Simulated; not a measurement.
Input and output of a self-consistent single point for GaSe (R3m, 4 atoms in the cell) (unnamed code).

Computed with PBE0, default PAW files made with PBE (plane waves; the unnamed code).

```
CELL_PARAMETERS angstrom
      1.84237     1.06369     8.49840
     -1.84237     1.06369     8.49840
      0.00000    -2.12738     8.49840
ATOMIC_POSITIONS crystal
  Ga 0.95319 0.95319 0.95319
  Ga 0.04646 0.04646 0.04646
  Se 0.24233 0.24233 0.24233
  Se 0.42403 0.42403 0.42403
```

Reference input (self-consistent single point, DFT, PBE0, plane waves, default PAW files made with PBE): basis.ecutwfc = 30.9 Ry; kpoints.mp_grid.grid = 4 4 4; hamiltonian.xc = pbe0; hamiltonian.pseudopotentials = {kind: paw} (the program's default PAW files); scf.occupations.method = fixed. This run's input differs from it in these lines:

```diff
@@ -19,2 +19,3 @@
   occupations: { method: fixed }
+  exx: { singularity: gygi_baldereschi }
 output:
```

Output (repeated stretches shortened):

```
   [... inner SCF lines left out ...]
SCF 1 stopped early in 4 iterations: F = -18506.218514 eV  dr2 = 9.45e-6
Functional: x = 0.75 pbe(κ = 0.804, μ = 0.2195149727645171) + 0.25 exact, c = pbe(β = 0.06672455060314922)
Exchange kernel: α = 0.2500, full range, Gygi–Baldereschi correction, v(0) = 8900.6622 eV·Å³, q-mesh 4×4×4, nearest image of the exchange supercell L = 14.74 …
SCF 2 stopped early in 8 iterations: F = -18510.412018 eV  dr2 = 4.57e-6
hybrid outer 1: dexx = +2.643e-2 eV, tail = 1.44e-4 eV
   [... lines left out ...]
hybrid outer 2: dexx = +3.745e-6 eV, tail = 1.10e-7 eV, Δε = 3.47e-3 eV (about 1.37e-4 eV left of the loop's levels), ΔF = 2.86e-3 eV/Å (tail 1.36e-3)
Exchange kernel: α = 0.2500, full range, Gygi–Baldereschi correction, v(0) = 8900.6622 eV·Å³, q-mesh 4×4×4, nearest image of the exchange supercell L = 14.74 …
SCF 4 converged in 2 iterations: F = -18510.412065 eV  dr2 = 4.37e-10
hybrid outer 3: dexx = +1.325e-9 eV, tail = 1.44e-9 eV, Δε = 1.13e-4 eV (about 2.13e-5 eV left of the loop's levels), ΔF = 2.25e-4 eV/Å (tail 2.55e-4)
hybrid SCF converged: 3 outer / 16 inner (+4 warm-up), last move |dexx| = 1.33e-9 eV, tail = 1.44e-9 eV
Stability not checked (fock_operator)
Free energy (F): -18510.412065 eV
Frozen-core exchange: fock
Internal energy: -18510.412065 eV  (E = F + TS)
E sigma→0 (E₀):  -18510.412065 eV
Fermi energy:    5.998756 eV
--- Forces (eV/Å), atoms counted from 1 ---
  atom   1  Ga    -0.00000000    -0.00000000    -0.00579351
  atom   2  Ga     0.00000000     0.00000000     0.01465813
  atom   3  Se     0.00000000    -0.00000001    -0.60961064
  atom   4  Se    -0.00000000     0.00000001     0.60074554
--- Stress (GPa, compression-positive) ---
        5.536259      -0.000000      -0.000000
       -0.000000       5.536259      -0.000000
       -0.000000      -0.000000       4.674287
  P = ⅓ Tr σ = 5.2489 GPa (52.489 kbar)
  The stress holds the Pulay correction. Without it, at fixed plane waves, as pw.x and ABINIT print it: P = 5.1949 GPa
```

The run converged, with 20 iterations in all over 4 SCF loops. Against the reference run the pressure moves little (5.30 to 5.25 GPa), the largest force hardly changes (0.612 to 0.610 eV/Å) and the gap on the mesh hardly changes (3.103 to 3.102 eV).

The starting cell comes from a database of computed structures (which also holds hypothetical and non-ambient phases and stackings), without a prior relaxation at this level. Its lattice was rescaled by a random factor within 2.5 % of one. With a pressure of about 5 GPa the cell is away from its equilibrium volume at this level. The unnamed code's pressure includes its estimate of the finite-basis (Pulay) stress.

Cost on one core of a shared machine: roughly 2 min.

Keys are those of the unnamed code.
